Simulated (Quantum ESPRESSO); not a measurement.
# Short convergence ladders for Zr (P-3m1, 2 atoms in the cell)

```yaml
crystal:
  lattice:
    - [3.24615, 0.00000, 0.00000]
    - [-1.62308, 2.81125, 0.00000]
    - [0.00000, 0.00000, 5.17575]
  atoms:
    - { symbol: Zr, position: [0.33333, 0.66667, 0.25966] }
    - { symbol: Zr, position: [0.66667, 0.33333, 0.75000] }
```

Base method: PBE, SSSP 1.1.2 efficiency (PBE) pseudopotentials (plane waves; Quantum ESPRESSO).

Base settings: ecutwfc = 40 Ry; ecutrho = 320 Ry; occupations = smearing; smearing = gauss; degauss = 0.0073499 Ry; potentials = {Zr: Zr_pbe_v1.uspp.F.UPF}; K_POINTS = automatic 7 7 4 0 0 0; conv_thr = 1e-10 Ry.

The count of work is k-points × plane waves × bands × iterations; it is no time. Core times come from one kind of shared machine, to one figure; runs under 30 s give none.

**Shifted k-point meshes**

Only quantities that move along the ladder and can be compared are tabulated.

| K_POINTS | free energy less the last step's (meV/atom) | pressure (GPa) | largest difference of a force vector from the last step's (eV/Å) | count of work / last |
|---|---|---|---|---|
| automatic 2 2 1 1 1 1 | 636.79 | 4.70 | 0.053 | 0.0023 |
| automatic 3 3 2 1 1 1 | -20.79 | -0.76 | 0.045 | 0.0057 |
| automatic 4 4 3 1 1 1 | -13.67 | -0.96 | 0.006 | 0.015 |
| automatic 6 6 3 1 1 1 | -15.17 | -1.05 | 0.048 | 0.035 |
| automatic 7 7 4 1 1 1 | -0.87 | -0.94 | 0.012 | 0.053 |
| automatic 9 9 5 1 1 1 | 1.33 | -0.75 | 0.019 | 0.11 |
| automatic 19 19 10 1 1 1 | 0.00 | -0.82 | 0.000 | 1.0 |

Coarsest K_POINTS that holds the pressure within 0.2 GPa of the last step, with all finer ones: automatic 7 7 4 1 1 1, at 0.053 of the last step's count of work; the step before is off by 0.23 GPa.

Coarsest K_POINTS that holds the forces within 0.01 eV/Å: not settled: the last two steps still differ by 0.019 eV/Å, over half the tolerance, so the ladder does not show it.

Coarsest K_POINTS that holds the free energy within 5 meV/atom of the last step, with all finer ones: automatic 7 7 4 1 1 1, at 0.053 of the last step's count of work; the step before is off by 15 meV/atom.

**The width of Fermi-Dirac smearing**

In this ladder: smearing = fd; K_POINTS = automatic 12 12 7 0 0 0.

Narrow widths need finer meshes than wide ones, so the last steps can hold mesh noise.

Only quantities that move along the ladder and can be compared are tabulated; pressure and forces are left out, as mesh noise rules them at narrow widths.

```csv
degauss,free energy less the last step's (meV/atom),energy extrapolated to zero width less the last step's (meV/atom),core time / last (rough)
0.073499 Ry,-2048.89,-213.34,1.0
0.036749 Ry,-521.56,17.88,0.7
0.02205 Ry,-163.92,15.71,1.0
0.0147 Ry,-57.45,5.86,–
0.0073499 Ry,0.00,0.00,1
```

Widest degauss that holds the energy extrapolated to zero width within 2 meV/atom: not settled: the last two steps still differ by 5.9 meV/atom, over half the tolerance, so the ladder does not show it.

Widest degauss that holds the free energy within 5 meV/atom: not settled: the last two steps still differ by 57 meV/atom, over half the tolerance, so the ladder does not show it.

The extrapolation to zero width removes most of the smearing's effect on the energy.

**The mesh under tetrahedron occupations**

In this ladder: occupations = tetrahedra_opt; smearing = default; degauss = default.

Only quantities that move along the ladder and can be compared are tabulated.

| K_POINTS | free energy less the last step's (meV/atom) | pressure (GPa) | largest difference of a force vector from the last step's (eV/Å) | count of work / last | core time / last (rough) |
|---|---|---|---|---|---|
| automatic 5 5 3 0 0 0 | 12.33 | -0.47 | 0.078 | 0.019 | – |
| automatic 6 6 4 0 0 0 | 11.29 | -0.86 | 0.008 | 0.081 | 0.1 |
| automatic 7 7 4 0 0 0 | 8.83 | -0.75 | 0.009 | 0.045 | – |
| automatic 9 9 5 0 0 0 | 4.15 | -0.84 | 0.001 | 0.31 | 0.2 |
| automatic 11 11 6 0 0 0 | 4.49 | -0.72 | 0.028 | 0.14 | 0.2 |
| automatic 18 18 10 0 0 0 | 0.53 | -0.79 | 0.002 | 1.2 | 0.6 |
| automatic 22 22 12 0 0 0 | 0.00 | -0.80 | 0.000 | 1.0 | 1 |

Coarsest K_POINTS that holds the forces within 0.02 eV/Å of the last step, with all finer ones: automatic 18 18 10 0 0 0; the step before is off by 0.028 eV/Å.

Coarsest K_POINTS that holds the pressure within 0.2 GPa of the last step, with all finer ones: automatic 6 6 4 0 0 0, at 0.081 of the last step's count of work and about 0.1 of the last step's time; the step before is off by 0.33 GPa.

Coarsest K_POINTS that holds the free energy within 2 meV/atom of the last step, with all finer ones: automatic 18 18 10 0 0 0; the step before is off by 4.5 meV/atom.

Two neighbours can agree and both be off: automatic 9 9 5 0 0 0 and automatic 11 11 6 0 0 0 differ by 0.34 meV/atom in the free energy, yet lie about 4.5 meV/atom from the last step.

On the base run: the starting cell has typed, rounded lattice constants, without a prior relaxation at this level. Its lattice was rescaled by up to half a per cent. One atom was moved a little off its site on purpose.

Left out of this page: 2 runs of the series outside the window shown, repeating another row's setting, or not comparable.
